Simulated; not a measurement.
Start of a relaxation of rock-salt TiN (0 0 1) on zinc-blende GaAs (0 0 1) (film strained to the substrate, started from cuts of the bulks and a machine-learned relaxation), prepared with a machine-learned potential:

```xyz
35
Lattice="4.0628 0.0000 -0.0009 0.0000 4.0628 0.0006 1.0089 0.6814 30.3698" Properties=species:S:1:pos:R:3 pbc="T T T"
As     4.0502     2.0365     2.6213
As     4.0610     2.0327     8.4724
As     2.0308     4.0642     5.5575
As     4.0633     2.0320    14.2389
As     2.0294     4.0648    11.3702
Ga     4.0639     4.0626     4.1464
Ga     1.9875     2.0671     1.2030
Ga     4.0605     4.0641     9.9198
Ga     2.0297     2.0323     7.0185
Ga     4.0795     4.0534    15.6071
Ga     2.0311     2.0336    12.7563
N      4.7334     1.0180    20.2939
N      2.7032     3.0515    20.2897
N      2.6957     1.0265    18.1622
N      0.6700     3.0462    18.1556
N      4.7353     1.0182    24.7731
N      2.7039     3.0497    24.7905
N      2.7028     1.0194    22.5609
N      4.7344     3.0498    22.5563
N      4.7428     1.0123    29.1764
N      2.7105     3.0438    29.2556
N      2.7050     1.0175    27.0572
N      4.7366     3.0487    27.0473
Ti     2.7026     1.0193    20.3447
Ti     4.7344     3.0500    20.3420
Ti     0.6694     1.0182    18.1203
Ti     2.6999     3.0546    18.1198
Ti     2.7039     1.0183    24.7832
Ti     4.7353     3.0498    24.7816
Ti     4.7344     1.0187    22.5542
Ti     2.7030     3.0507    22.5547
Ti     2.7116     1.0115    29.2452
Ti     4.7445     3.0457    29.1992
Ti     4.7363     1.0175    26.9988
Ti     2.7053     3.0486    26.9962
```

Level of theory: PBE (plane waves to 420 eV, PAW). Scalar-relativistic, without spin–orbit coupling; the runs are not spin-polarised. Its k-point mesh 8×8×1, Fermi–Dirac width 0.05 eV.

Held fixed: cell quantities a, b, gamma; free forces relaxed under 0.04 eV/Å.

**Question.** What does it relax into, and how much energy is released?

**Answer.** The energy falls by 1.243 eV, and the end has space group P1.

```xyz
35
Lattice="4.0627 0.0003 0.0279 0.0003 4.0620 -0.0779 1.2241 0.0950 30.3368" Properties=species:S:1:pos:R:3 pbc="T T T"
As     3.7491     2.0767     2.6251
As     3.7091     2.1836     8.4309
As     1.6965     4.1476     5.5001
As     3.6561     2.3027    14.2313
As     1.6642     4.2745    11.2561
Ga     3.7385     4.1398     4.0753
Ga     1.7269     1.2309     1.3550
Ga     3.7043     4.2439     9.8312
Ga     1.6877     2.1469     6.9787
Ga     4.4343     4.3598    15.5031
Ga     1.6340     2.2704    12.7349
N      5.0808     0.3879    20.4107
N      3.0505     2.4183    20.3356
N      3.0607     0.3435    18.1822
N      1.0351     2.3753    18.1488
N      5.0525     0.4734    24.7433
N      3.0209     2.5038    24.6827
N      3.0346     0.4300    22.5629
N      5.0654     2.4620    22.5532
N      5.0226     0.5552    29.0894
N      2.9932     2.5940    29.0924
N      3.0069     0.5142    26.9070
N      5.0387     2.5454    26.8945
Ti     3.0496     0.3874    20.3824
Ti     5.0818     2.4188    20.3614
Ti     1.0361     0.3449    18.2075
Ti     3.0630     2.3781    18.2906
Ti     3.0210     0.4738    24.7392
Ti     5.0521     2.5049    24.7364
Ti     5.0653     0.4311    22.5916
Ti     3.0349     2.4602    22.4812
Ti     2.9918     0.5540    29.0728
Ti     5.0248     2.5866    28.9474
Ti     5.0387     0.5136    26.8973
Ti     3.0071     2.5462    26.8994
```
